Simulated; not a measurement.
## Several settings converged on LaAlO3 (Pm-3m, 5 atoms in the cell)

```xyz
5
Lattice="3.8291 0.0000 0.0000 0.0000 3.8291 0.0000 0.0000 0.0000 3.8291" Properties=species:S:1:pos:R:3 pbc="T T T"
La     0.0000     0.0000     0.0000
Al     1.9145     1.9145     1.9145
O      1.9145     0.0000     1.9145
O      0.0000     1.9145     1.9145
O      1.9145     1.9145     0.0000
```

This is the ideal cubic perovskite, the high-temperature phase; at room temperature and below, LaAlO3 is rhombohedral, with tilted octahedra. Zone-centre phonons of the 5-atom cell don't show that tilting instability.

Base method: PBE (plane waves, PAW).

Base settings: basis.ecutwfc = 420 eV; kpoints.mp_grid.grid = 7 7 7; hamiltonian.xc = pbe; hamiltonian.pseudopotentials = {kind: paw} (the program's default PAW files); scf.occupations.method = fermi_dirac; scf.occupations.width = 0.02 eV.

The count of work is k-points × plane waves × bands × iterations; it is no time. Core times come from one kind of shared machine, to one figure; runs under 30 s give none.

**Zone-centre phonons against the mesh**

In this ladder: scf.occupations.method = fixed; scf.occupations.width = default; phonons.method = dfpt; phonons.dielectric = true; phonons.rigid_motions = translations.

Frequencies are those of the unrelaxed cell, without the LO-TO term of polar crystals.

Only quantities that move along the ladder and can be compared are tabulated.

| kpoints.mp_grid.grid | lowest optical frequency (cm⁻¹) | core time / last (rough) |
|---|---|---|
| 3 3 3 | 121.3 | – |
| 4 4 4 | 123.5 | – |
| 5 5 5 | 123.9 | – |
| 6 6 6 | 123.9 | 0.06 |
| 8 8 8 | 123.9 | 0.09 |
| 10 10 10 | 123.9 | 0.2 |
| 13 13 13 | 123.9 | 0.5 |
| 16 16 16 | 123.9 | 1 |

Coarsest kpoints.mp_grid.grid that holds the lowest optical frequency within 1 cm⁻¹ of the last step, with all finer ones: 4 4 4; the step before is off by 2.6 cm⁻¹.

**The size of the supercell around a displaced atom**

On LaAlO3 (Pm-3m, 10 atoms in the cell), and larger cells.

Steps: 2 x 1 x 1 supercell, one O atom moved by 0.02 angstrom along z; 2 x 2 x 1 supercell, one O atom moved by 0.02 angstrom along z; and so on, with the mesh thinned in proportion.

Only quantities that move along the ladder and can be compared are tabulated.

```tsv
atoms	largest change of a force by the displacement (eV/Å)	count of work / last
10	0.1113	0.055
20	0.1186	0.17
40	0.1326	0.50
60	0.1327	1.0
```

Smallest size that holds the largest change of a force by the displacement within 0.0005 eV/Å of the last step, with all finer ones: 40; the step before is off by 0.014 eV/Å. The last step, from 2 x 2 x 2 to 3 x 2 x 2, lengthens the cell along x only, so convergence along y and z isn't tested beyond two cells.

On the base run: the starting cell has typed, rounded lattice constants, without a prior relaxation at this level. Its lattice was rescaled by up to half a per cent.

Left out of this page: 1 run of the series outside the window shown, repeating another row's setting, or not comparable.

Keys are those of the program.
